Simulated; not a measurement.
**ZnSiP2: uniaxial strain ε_zz = +2.25 %**

Base system: ZnSiP₂ in the chalcopyrite structure (space group I-42d, No. 122; a = 5.306 Å, c = 10.380 Å). Axes: x, y, z lie along a, b, c of the conventional cell.

The change: the cell is stretched by 2.25 % along z with no lateral relaxation, atoms relaxed at fixed cell.

The values are results of LDA/PAW, without spin-orbit coupling, not measurements. k-mesh 9×9×9 (Γ-centred); smearing 0.05 eV (Fermi–Dirac).

| quantity | base | changed | shift |
|---|---|---|---|
| volume per atom | 18.27 Å³ | 18.68 Å³ | +0.41 Å³ |
| space group | I-42d (No. 122) | I-42d (No. 122) | – |
| shortest interatomic distance | 2.242 Å | 2.259 Å | +0.017 Å |
| energy relative to the base (free energy F) | 0 meV/atom | +4.3 meV/atom | +4.3 meV/atom |
| pressure (mean of the normal stresses, compression positive) | 0.00 GPa | -2.10 GPa | -2.10 GPa |
| band gap | 1.11 eV | 1.25 eV | +0.134 eV |
| gap character | direct at Γ | indirect, Γ → M–S (33 % along) | – |
| smallest direct gap | 1.11 eV | 1.33 eV | +0.22 eV |
| electron mass | 1.5 mₑ along c, 0.24 mₑ across (at Γ) | 0.68 mₑ along x, 0.25 mₑ across (off the special points) | – |
| valence-band top at Γ (three highest levels, from the VBM) | 0.00, -0.11, -0.11 eV | 0.00, 0.00, 0.00 eV | – |
| stress (xx, yy, zz, yz, xz, xy; compression positive) | – | (-1.50, -1.50, -3.30, 0.00, 0.00, 0.00) GPa | – |

Masses are band curvatures over ±0.01 Å⁻¹ around the edge. Stability against distortions was not tested.
